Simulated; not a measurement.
```yaml
crystal:
  lattice:
    - [4.66000, 0.00000, 0.00000]
    - [2.33000, 4.03568, 0.00000]
    - [2.33000, -1.34523, 3.83333]
  atoms:
    - { symbol: Cd, position: [0.99907, 0.00046, 0.00139] }
    - { symbol: Te, position: [0.50093, 0.24954, 0.74861] }
```

No spin polarisation.

Level of theory: PBE/PAW, no SOC. k-mesh 9×9×9 (Γ-centred); smearing 0.05 eV (Fermi–Dirac).

Question: Predict the in-plane stress, gap character and band gap.

Answer: 
- Mean in-plane stress (compression positive): +0.3 GPa
- Gap character: direct at Γ
- Band gap: 0.59 eV

Spin-orbit coupling, missing from the scalar runs, can matter with Te. The cells carry an imposed strain or load. No phonon test of stability was made. The cell was made from CdTe in the zinc blende structure (space group F-43m, No. 216) by this change: biaxial strain −0.42 %, plane normal [111], relaxed out of plane.
